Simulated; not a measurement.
## FeNi3: response to strain

Consider FeNi$_{3}$ in the Cu3Au type structure (space group Pm-3m, No. 221; a = 3.545 Å; ferromagnetic; relaxed with 0.1 eV smearing). Axes: x, y, z lie along the cube axes.

Strains are applied to the cell and any free atomic positions relax; under biaxial strain the out-of-plane vector relaxes too.

Computed with PBE (PAW; 420 eV plane waves; spin-orbit coupling left out).

Notes on the quantities. energy relative to the base: free energy F; pressure: mean of the normal stresses, compression positive.

| variant | energy relative to the base | pressure | volume per atom | space group |
|---|---|---|---|---|
| base | 0 meV/atom | 0.0 GPa | 11.14 Å³ | Pm-3m (No. 221) |
| biaxial strain −1.63 %, plane normal [001], relaxed out of plane | +5.1 meV/atom | 3.1 GPa | 10.97 Å³ | P4/mmm (No. 123) |
| isotropic strain −3.48 % | +84 meV/atom | 26.6 GPa | 10.01 Å³ | Pm-3m (No. 221) |
| isotropic strain −2.15 % | … | … | 10.43 Å³ | Pm-3m (No. 221) |
| isotropic strain +0.24 % | +0.3 meV/atom | … | 11.22 Å³ | Pm-3m (No. 221) |
| isotropic strain +2.27 % | +29 meV/atom | -11.1 GPa | 11.91 Å³ | Pm-3m (No. 221) |
| uniaxial strain ε_xx = −1.87 % | +3.4 meV/atom | 3.9 GPa | 10.93 Å³ | P4/mmm (No. 123) |
| uniaxial strain ε_xx = −1.00 % | +1.0 meV/atom | 2.0 GPa | 11.03 Å³ | P4/mmm (No. 123) |
| uniaxial strain ε_yy = −1.01 % | +1.0 meV/atom | 2.0 GPa | 11.02 Å³ | P4/mmm (No. 123) |
| uniaxial strain ε_zz = +1.80 % | +3.0 meV/atom | -3.3 GPa | 11.34 Å³ | P4/mmm (No. 123) |

**Question.** What belongs in the blanks?

**Answer.** 
- isotropic strain −2.15 %, energy relative to the base: +31 meV/atom
- isotropic strain −2.15 %, pressure: 14.8 GPa
- isotropic strain +0.24 %, pressure: -1.4 GPa

The real material is ferromagnetic too. Whether these cells are dynamically stable was not tested.
